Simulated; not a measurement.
## AlN (model structure, started from the HgO type and relaxed to rocksalt, Fm-3m, No. 225, 6 atoms in the cell; like the known high-pressure phase): band gap by level of theory

No measured value is used here.

| level (code) | value (eV) | cell (Å³/atom) |
|---|---|---|
| LDA | … | 8.07 |
| PBEsol | 4.55 (indirect) | 8.27 |
| r²SCAN | 5.52 (indirect) | 8.23 |
| r²SCAN+rVV10 | 5.54 (indirect) | 8.20 |
| dielectric-dependent PBEsol hybrid | … | 8.21 |
| HSE06 | 6.10 (indirect) | 8.21 |
| r²SCAN0 | 7.42 (indirect) | 8.21 |

What belongs in the gaps?


- LDA, value (eV): 4.71 (indirect)
- dielectric-dependent PBEsol hybrid, value (eV): 6.30 (indirect)

Computed values are for a static lattice.  Values are at the level's own relaxed cell; dielectric-dependent PBEsol hybrid at the PBE-D3(BJ) cell; HSE06 at the PBE-D3(BJ) cell; r²SCAN0 at the PBE-D3(BJ) cell. Cutoffs and k meshes differ between the levels: the three hybrids ran on 9×9×4 points, the others on 12×12×4. The odd mesh misses the zone-boundary point X, where rocksalt AlN has its conduction-band minimum, so the hybrids' gaps can be somewhat too high. The program's density-functional and Hartree–Fock values are scalar-relativistic unless marked +SOC, with PAW data made under PBE.

A model structure was made by putting elements into a prototype or built by hand; this one ended in the rocksalt structure, which is AlN's high-pressure form and not its ground state at ambient pressure (wurtzite).
